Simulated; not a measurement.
## Unnamed-code run on BaCd₂P₂ (P-3m1, 5 atoms in the cell): self-consistent single point

Level of theory: LDA (PW92), PAW files made with PBE (plane waves; the unnamed code).

Input as run:

Unnamed-code input:
```yaml
crystal:
  lattice:
    - [4.39504700, 0.00000000, 0.00000000]
    - [-2.19752300, 3.80622200, 0.00000000]
    - [0.00000000, 0.00000000, 7.54250900]
  atoms:
    - { symbol: Ba, position: [0.00000000, 0.00000000, 0.00000000] }
    - { symbol: Cd, position: [0.66666700, 0.33333300, 0.36969000] }
    - { symbol: Cd, position: [0.33333300, 0.66666700, 0.63031000] }
    - { symbol: P, position: [0.66666700, 0.33333300, 0.73157000] }
    - { symbol: P, position: [0.33333300, 0.66666700, 0.26843000] }
kpoints:
  mp_grid:
    grid: [5, 5, 3]
hamiltonian:
  xc: lda
  pseudopotentials:
    paw: { folder: ./paw }
    kind: paw
scf:
  occupations:
    method: fermi_dirac
    width: 0.01
output:
  forces: true
  eigenvalues: true
  stress: true
```

The program printed (abridged):

```
WARN the atoms were moved onto the symmetric positions of the space group found under crystal.symmetry.tolerance 1.0e-5 (fractional …
WARN basis.ecutwfc = 420 eV, the default
Pseudopotentials: kind: paw
Pseudopotential: Ba, paw, valence charge 10
Pseudopotential: Cd, paw, valence charge 20
Pseudopotential: P, paw, valence charge 5
Crystal: 5 atoms, lattice volume = 126.175 Å³
Basis set: ecut = 420 eV, 2491 PW (Γ)
Bands: 36, of which v1, the nominal top of the filled ones, is band 30 counted from 1 (29 counted from 0)
Symmetry: 12 space group operations
Space group: P-3m1 (ITA 164), of the structure as read, at distance tolerance 5.0e-5 Å
k-points: 12 of 75
PAW frozen core: Ba, regenerated for the run's functional, and the local potential with it
PAW frozen core: Cd, regenerated for the run's functional, and the local potential with it
PAW frozen core: P, regenerated for the run's functional, and the local potential with it
Initial density: superposition of atomic densities (chi_scale 0.1, normalization cell, long waves kept (reshape's long-wave potential 0.13 eV rms))
Initial wavefunctions: pseudopotential atomic-orbital guess
Eigensolver: davidson
Functional: x = slater, c = lda
SCF iter   1: F=—  HF=-23474.876114 eV  |F-HF|=—  |Δ(HF+E_count)|=         —  Δρ=5.41e-2  dr2=2.04e1  ethr=3.10e-3  ⟨swp⟩=13.4  Hψ=2528  notcnv=0
all-band conjugate gradients solve this SCF's bands
preconditioner: auto → Resta (q_TF=auto, 2.410 Å⁻¹)
SCF iter   2: F=—  HF=-23471.261358 eV  |F-HF|=—  |Δ(HF+E_count)|=    3.61e0  Δρ=2.02e-2  dr2=2.59e0  ethr=3.10e-3  ⟨swp⟩=5.7  Hψ=1257  notcnv=0  defer=15
SCF iter   3: F=—  HF=-23470.651915 eV  |F-HF|=—  |Δ(HF+E_count)|=   6.09e-1  Δρ=7.48e-3  dr2=2.01e-1  ethr=3.10e-3  ⟨swp⟩=3.5  Hψ=710  notcnv=0  defer=16
SCF iter   4: F=—  HF=-23470.599485 eV  |F-HF|=—  |Δ(HF+E_count)|=   5.24e-2  Δρ=3.22e-3  dr2=2.07e-2  ethr=3.36e-4  ⟨swp⟩=4.5  Hψ=792  notcnv=0  defer=16
SCF iter   5: F=—  HF=-23470.594613 eV  |F-HF|=—  |Δ(HF+E_count)|=   4.87e-3  Δρ=8.48e-4  dr2=1.59e-3  ethr=3.46e-5  ⟨swp⟩=3.5  Hψ=878  notcnv=0  defer=17
SCF iter   6: F=—  HF=-23470.594461 eV  |F-HF|=—  |Δ(HF+E_count)|=   1.52e-4  Δρ=2.99e-4  dr2=2.31e-4  ethr=2.65e-6  ⟨swp⟩=2.0  Hψ=533  notcnv=0  defer=17
SCF iter   7: F=—  HF=-23470.594483 eV  |F-HF|=—  |Δ(HF+E_count)|=   2.27e-5  Δρ=8.16e-5  dr2=1.19e-5  ethr=3.85e-7  ⟨swp⟩=2.0  Hψ=607  notcnv=0  defer=17
SCF iter   8: F=—  HF=-23470.594486 eV  |F-HF|=—  |Δ(HF+E_count)|=   2.57e-6  Δρ=1.72e-5  dr2=8.61e-7  ethr=1.99e-8  ⟨swp⟩=2.1  Hψ=505  notcnv=0  defer=17
SCF iter   9: F=-23470.594486 eV  HF=-23470.594486 eV  |F-HF|=3.93e-10  |Δ(HF+E_count)|=   1.18e-7  Δρ=4.64e-6  dr2=4.56e-8  ethr=1.67e-10  ⟨swp⟩=15.5  Hψ=2507  notcnv=0
SCF 1 converged in 9 iterations: F = -23470.594486 eV  dr2 = 4.56e-8
SCF converged after 9 iterations
Free energy (F): -23470.594486 eV
Harris-Foulkes:  -23470.594486 eV  (|F-HF|=3.93e-10)
Internal energy: -23470.594486 eV  (E = F + TS)
E sigma→0 (E₀):  -23470.594486 eV
Fermi energy:    9.660470 eV
--- Per-component energies (eV) ---
  E_band       = -971.514872
  E_kinetic    = 1177.341156
  E_local      = -9024.872716  (includes V_loc(G=0)·N_el)
  E_nonlocal   = 416.010966
  E_hartree    = 4139.190388
  E_xc         = -653.229305
  E_vxc        = -644.653469  (∫ρ·V_xc dr)
  E_paw        = -14009.826050  (= ΣΔE_a)
  E_vpaw       = -1173.721541  (= ΣTr[D̂ρ^β])
  E_aug_tail   = 0.000553  (compensation charges beyond the density's cutoff)
  E_ewald      = -5517.259839
  E_core_change = 2.050362  (= ΣΔE_core)
  E_smearing   = -0.000000  (= −TS)
  E_closure    = 0.000000  (closes the sum)
  Σ components = -23470.594486   (vs F -23470.594486, Δ=0.00e0)
--- Forces (eV/Å), atoms counted from 1 ---
  atom   1  Ba     0.00000000    -0.00000000     0.00000000
  atom   2  Cd     0.00000000    -0.00000000    -0.01755919
  atom   3  Cd    -0.00000000     0.00000000     0.01755919
  atom   4  P      0.00000000    -0.00000000     0.03738868
  atom   5  P     -0.00000000     0.00000000    -0.03738868
  max |Σ_I F_I| component: 1.85e-17 eV/Å
--- Stress (GPa, compression-positive) ---
       -3.037161      -0.000000      -0.000000
        0.000000      -3.037161       0.000000
        0.000000       0.000000      -3.032748
  P = ⅓ Tr σ = -3.0357 GPa (-30.357 kbar)
  The stress holds the Pulay correction. Without it, at fixed plane waves, as pw.x and ABINIT print it: P = -3.0576 GPa
--- Band table (eV; the first three rows and the last of 12) ---
  k-point 0: bands = ["-92.8289", "-92.8280", "-53.9745", "-53.9679", "-53.9580", "-53.9580", "-53.9527", "-53.9527", "-18.0692", "-3.6673", "-3.0850", "-3.0850", "-1.2925", "-0.6070", "0.6751", "0.6751", "0.6914", "0.6914", "1.0329", "1.0329", [...]
  k-point 1: bands = ["-92.8289", "-92.8280", "-53.9745", "-53.9679", "-53.9580", "-53.9580", "-53.9527", "-53.9527", "-18.0692", "-3.7021", "-3.0853", "-3.0853", "-1.0876", "-0.6588", "0.6710", "0.6710", "0.7010", "0.7010", "1.0358", "1.0358", [...]
  k-point 2: bands = ["-92.8289", "-92.8281", "-53.9742", "-53.9689", "-53.9582", "-53.9573", "-53.9529", "-53.9525", "-18.0554", "-3.5702", "-3.3523", "-3.1291", "-1.0151", "-0.6529", "0.7168", "0.7339", "0.7518", "0.7855", "0.9984", "1.0290", [...]
  k-point 11: bands = ["-92.8286", "-92.8284", "-53.9726", "-53.9714", "-53.9588", "-53.9554", "-53.9540", "-53.9521", "-18.0260", "-3.6722", "-3.3739", "-3.3339", "-0.7801", "-0.6313", "0.7784", "0.8727", "0.9144", "0.9522", "0.9829", "1.0463", [...]
```

The run converged in 9 iterations.

The starting cell comes from a database of computed structures (which also holds hypothetical and non-ambient phases and stackings), without a prior relaxation at this level. Its lattice was rescaled by a random factor within 2.5 % of one. With a pressure of about -3 GPa the cell is away from its equilibrium volume at this level. The unnamed code's pressure includes its estimate of the finite-basis (Pulay) stress. The gap on this k-point mesh is 0.61 eV. Another mesh or the band path of this cell gives a smaller gap, so the gap is not converged in the mesh.
